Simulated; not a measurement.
The parent structure is WSi₂ (space group I4/mmm, No. 139; a = 3.229 Å, c = 7.868 Å).

(Cell as relaxed with PBE.)

Levels (PAW, earlier PAW set): PBE (420 eV, without spin-orbit coupling); PBEsol (420 eV, spin-orbit coupling left out).

Each level relaxes its own structure.

| base | PBE | PBEsol |
|---|---|---|
| volume per atom | 13.68 Å³ | 13.36 Å³ |
| lattice parameter a | 3.229 Å | 3.203 Å |
| band gap | zero | zero |

Now apply this change: every Si is replaced by C; the structure is relaxed again.

| quantity | PBE | PBEsol |
|---|---|---|
| volume per atom | 9.25 Å³ | 9.00 Å³ |
| c/a ratio | 1.974 | 1.985 |

PBE's volume per atom lies 0.25 Å³ above PBEsol's (2.8 %); PBE's c/a ratio lies 0.0105 below PBEsol's. Neither level is exact; PBEsol is the comparison here, not a measurement.

No phonon test of stability was made. As relaxed here, WC2 is a hypothetical phase, not in the database extracts checked. All final runs are without spin polarisation. WC2 changed shape or symmetry markedly on relaxing and may have left the parent's structure type.
